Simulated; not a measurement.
# (BaHfO3)3/(KTaO3)3 cubic perovskite (001) superlattice on KTaO3 (untilted, as the cell's symmetry holds it, where a distortion can lie lower; ending in P4mm with a mean c/a of 1.05, so no longer cubic)

A (001) superlattice of 3 unit cells of BaHfO3 and 3 of KTaO3 (both in the cubic perovskite type), in-plane lattice that of KTaO3; the cell holds Ba3O18Hf3K3Ta3 (untilted, as the cell's symmetry holds it, where a distortion can lie lower; ending in P4mm with a mean c/a of 1.05, so no longer cubic).

The numbers are results of PBE (plane waves to 420 eV, PAW), not measurements. Spin–orbit coupling is left out; the runs are not spin-polarised. Its k-point mesh 9×9×2, Fermi–Dirac width 0.05 eV.

| Property | Value |
|---|---|
| period | 25.47 Å |
| in-plane lattice vector | 4.025 Å |
| strain of bulk BaHfO3 held on this lattice, in plane and along the normal | -4.32 %, then +2.53 % |

```
CELL_PARAMETERS angstrom
      4.02460     0.00000     0.00000
      0.00000     4.02460     0.00000
      0.00000     0.00000    25.47051
ATOMIC_POSITIONS crystal
  Ba 0.00000 0.00000 0.00282
  O  0.50000 0.50000 0.99201
  Hf 0.50000 0.50000 0.09049
  O  0.50000 0.00000 0.07885
  O  0.00000 0.50000 0.07885
  Ba 0.00000 0.00000 0.17896
  O  0.50000 0.50000 0.16881
  Hf 0.50000 0.50000 0.26548
  O  0.50000 0.00000 0.25404
  O  0.00000 0.50000 0.25404
  Ba 0.00000 0.00000 0.35381
  O  0.50000 0.50000 0.34405
  Hf 0.50000 0.50000 0.43921
  O  0.50000 0.00000 0.42756
  O  0.00000 0.50000 0.42756
  K  0.00000 0.00000 0.51828
  O  0.50000 0.50000 0.51964
  Ta 0.50000 0.50000 0.59792
  O  0.50000 0.00000 0.59822
  O  0.00000 0.50000 0.59822
  K  0.00000 0.00000 0.67716
  O  0.50000 0.50000 0.67746
  Ta 0.50000 0.50000 0.75610
  O  0.50000 0.00000 0.75646
  O  0.00000 0.50000 0.75646
  K  0.00000 0.00000 0.83455
  O  0.50000 0.50000 0.83547
  Ta 0.50000 0.50000 0.91500
  O  0.50000 0.00000 0.91556
  O  0.00000 0.50000 0.91556
```
